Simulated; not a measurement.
SiSe2 (Ibam, No. 72, 6 atoms in the cell; start mp-1179443), treated with r²SCAN (plane waves, PAW).

Settings: plane-wave cutoff 560 eV, 8×8×8 k mesh, Fermi–Dirac smearing 0.01 eV, scalar-relativistic PAW data made under PBE.

Cell (relaxed at this level):

```
CELL_PARAMETERS angstrom
     -3.12319     4.99202     2.93927
      3.12319    -4.99202     2.93927
      3.12319     4.99202    -2.93927
ATOMIC_POSITIONS crystal
  Si 0.75000 0.75000 0.00000
  Si 0.25000 0.25000 0.00000
  Se 0.37928 0.70273 0.08201
  Se 0.62072 0.29727 0.91799
  Se 0.12072 0.20273 0.32344
  Se 0.87928 0.79727 0.67656
```

**Question.** What does this level give for the band gap, smallest direct gap on the k points sampled and direct gap at Γ?

**Answer.** 
* **band gap**: 2.31 eV (indirect)
* **smallest direct gap on the k points sampled**: 2.43 eV
* **direct gap at Γ**: 3.94 eV

Spin–orbit coupling is not included.

Static lattice: no zero-point or thermal effects.

The result took roughly 70 core-seconds.

A start named mp-… is a Materials Project structure, which need not be a measured phase.
